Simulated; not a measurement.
Start from a 20-atom supercell of LiNbO₃ (space group R3c, No. 161) at its relaxed geometry.

```yaml
crystal:
  lattice:
    - [5.13420, 0.00000, 0.00000]
    - [0.00000, 5.92846, 4.60885]
    - [0.00000, -2.96423, 4.60885]
  atoms:
    - { symbol: Li, position: [0.00000, 0.70253, 0.40505] }
    - { symbol: Li, position: [0.50000, 0.20253, 0.90505] }
    - { symbol: Li, position: [0.00000, 0.20253, 0.40505] }
    - { symbol: Li, position: [0.50000, 0.70253, 0.90505] }
    - { symbol: Nb, position: [0.00000, 0.98491, 0.96982] }
    - { symbol: Nb, position: [0.50000, 0.48491, 0.46982] }
    - { symbol: Nb, position: [0.00000, 0.48491, 0.96982] }
    - { symbol: Nb, position: [0.50000, 0.98491, 0.46982] }
    - { symbol: O, position: [0.87460, 0.74874, 0.01354] }
    - { symbol: O, position: [0.37460, 0.24874, 0.51354] }
    - { symbol: O, position: [0.30466, 0.56947, 0.19281] }
    - { symbol: O, position: [0.80466, 0.06947, 0.69281] }
    - { symbol: O, position: [0.82073, 0.44407, 0.31820] }
    - { symbol: O, position: [0.32073, 0.94407, 0.81820] }
    - { symbol: O, position: [0.19534, 0.56947, 0.69281] }
    - { symbol: O, position: [0.69534, 0.06947, 0.19281] }
    - { symbol: O, position: [0.12540, 0.24874, 0.01354] }
    - { symbol: O, position: [0.62540, 0.74874, 0.51354] }
    - { symbol: O, position: [0.67927, 0.44407, 0.81820] }
    - { symbol: O, position: [0.17927, 0.94407, 0.31820] }
```

All numbers come from PBEsol (PAW; 420 eV plane waves; without spin-orbit coupling), earlier PAW set.

One neutral defect a cell, atoms relaxed at fixed cell.

One change was made to it. Results:

The largest displacement of a host atom from its site in the perfect cell comes out as 0.31 Å; the total moment of the cell is 1.0 μB; the pressure goes from zero to -6.5 GPa; the shift of the substituted atom off its lattice site amounts to 0.16 Å.

Q: Which of these changes matches the shifts?
(A) Cs on a Li site, symmetric start
(B) Li on a Nb site (antisite), symmetric start
(C) Si on a Nb site

A: C, Si on a Nb site. For comparison, the largest displacement of a host atom from its site in the perfect cell in the other runs: Cs on a Li site, symmetric start gives 0.62 Å; Li on a Nb site (antisite), symmetric start gives 0.67 Å.

Pure LiNbO₃ is non-magnetic; other spin states of the holes that Si or Li on a Nb site brings were not ruled out. In so small a cell the defect repeats every few ångströms: this is an ordered compound, not a dilute defect. Defects with a symmetric start set out from the unshaken host sites, though the supercell with the defect has no symmetry left (P1) to hold the atoms; the Si run started slightly shaken. The starting moment died away for Cs on a Li site, as expected where one closed-shell +1 ion replaces another.
